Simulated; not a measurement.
Reference: AlSb (F-43m), r2SCAN with spin-orbit coupling, rigid bands (plane waves, PAW); geometry: cell and atoms relaxed with r2SCAN.

```cif
data_Al4Sb4
_chemical_formula_sum 'Al4 Sb4'
_space_group_name_H-M_alt 'F-43m'
_space_group_IT_number 216
_space_group_name_Hall 'F -4 2 3'
_cell_length_a 6.17757
_cell_length_b 6.17757
_cell_length_c 6.17757
_cell_angle_alpha 90.000
_cell_angle_beta 90.000
_cell_angle_gamma 90.000
loop_
_atom_site_label
_atom_site_type_symbol
_atom_site_symmetry_multiplicity
_atom_site_Wyckoff_symbol
_atom_site_fract_x
_atom_site_fract_y
_atom_site_fract_z
_atom_site_occupancy
Al1 Al 4 a 0.00000 0.00000 0.00000 1
Sb1 Sb 4 c 0.25000 0.25000 0.25000 1
```
(The calculation used a cell of 2 atoms; values per cell refer to that cell.)

| Item | Result |
|---|---|
| band gap | 1.30 eV |
| electron conductivity mass | 0.35 mₑ |
| hole conductivity mass | 0.39 mₑ |
| Seebeck coefficient, n-type 1e19 cm⁻³ | -327 μV/K |

Q: Swap Sb for As, keeping the structure type. How do these values move?

A: AlAs (F-43m): volume per atom 29.5 to 22.9 Å³; band gap rises (1.30 eV to 1.72 eV); electron conductivity mass falls (0.35 mₑ to 0.33 mₑ); hole conductivity mass rises (0.39 mₑ to 0.59 mₑ); Seebeck coefficient, n-type 1e19 cm⁻³ falls in size (-327 μV/K to -264 μV/K).

Q: Replace Sb by P on the same sites and relax. What happens?

A: AlP (F-43m): volume per atom 29.5 to 20.6 Å³; band gap rises (1.30 eV to 1.91 eV); electron conductivity mass stays about the same (0.35 mₑ to 0.34 mₑ); hole conductivity mass rises (0.39 mₑ to 0.69 mₑ); Seebeck coefficient, n-type 1e19 cm⁻³ falls in size (-327 μV/K to -264 μV/K).

Moves up to 5 % count as about the same. Masses are for dilute carriers at 300 K, harmonic means over directions unless an axis is named. Seebeck coefficients are for the stated density at 300 K, with one relaxation time for all states and whether or not that doping can be reached.
